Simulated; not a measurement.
A geometry from early in the relaxation of a constructed model of the (100) surface of fcc Pt, a layer of V in place of the second plane (bottom of the slab: a bare face, its two planes held).

```
CELL_PARAMETERS angstrom
      2.80721     0.00000     0.00000
      0.00000     2.80721     0.00000
      0.00000     0.00000    26.50000
ATOMIC_POSITIONS crystal
  Pt 0.50000 0.50000 0.30889
  Pt 0.00000 0.00000 0.38379
  Pt 0.50000 0.50000 0.45873
  Pt 0.00000 0.00000 0.53970
  V  0.50000 0.50000 0.61367
  Pt 0.00000 0.00000 0.68376
```

Model: 6-atom slab, 10.1 Å thick at the start (thin: gaps and levels are the slab's own), 13x13x1 mesh, Fermi-Dirac 0.1 eV, dipole correction, one frame; symmetry of the start imposed; spin-polarised, no spin-orbit, no U.

Which of the free atoms feel forces over three tenths of the largest with PBE, and what are they? Held atoms (counted from 1): 1, 2.



| atom | Fx (eV/Å) | Fy | Fz |
|---|---|---|---|
| Pt6 | 0.00 | 0.00 | -1.17 |
| Pt4 | 0.00 | 0.00 | 0.89 |
